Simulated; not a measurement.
Antifluorite Na2O was calculated with r²SCANh (plane waves, PAW).

Settings: plane-wave cutoff 520 eV, 8×8×8 k mesh, Fermi–Dirac smearing 0.01 eV, scalar-relativistic PAW data made under PBE.

Cell (relaxed at this level):

```cif
data_Na8O4
_chemical_formula_sum 'Na8 O4'
_space_group_name_H-M_alt 'Fm-3m'
_space_group_IT_number 225
_space_group_name_Hall '-F 4 2 3'
_cell_length_a 5.47930
_cell_length_b 5.47930
_cell_length_c 5.47930
_cell_angle_alpha 90.000
_cell_angle_beta 90.000
_cell_angle_gamma 90.000
loop_
_atom_site_label
_atom_site_type_symbol
_atom_site_symmetry_multiplicity
_atom_site_Wyckoff_symbol
_atom_site_fract_x
_atom_site_fract_y
_atom_site_fract_z
_atom_site_occupancy
Na1 Na 8 c 0.25000 0.25000 0.25000 1
O1 O 4 a 0.00000 0.00000 0.00000 1
```
(The calculation used a cell of 3 atoms; values per cell refer to that cell.)

Question: Give the computed bulk modulus, band gap, smallest direct gap on the k points sampled and pressure derivative B′ of the bulk modulus.

Answer: 
- bulk modulus: 54.2 GPa
- band gap: 3.42 eV (on the SCF k mesh)
- smallest direct gap on the k points sampled: 3.42 eV
- pressure derivative B′ of the bulk modulus: 4.4
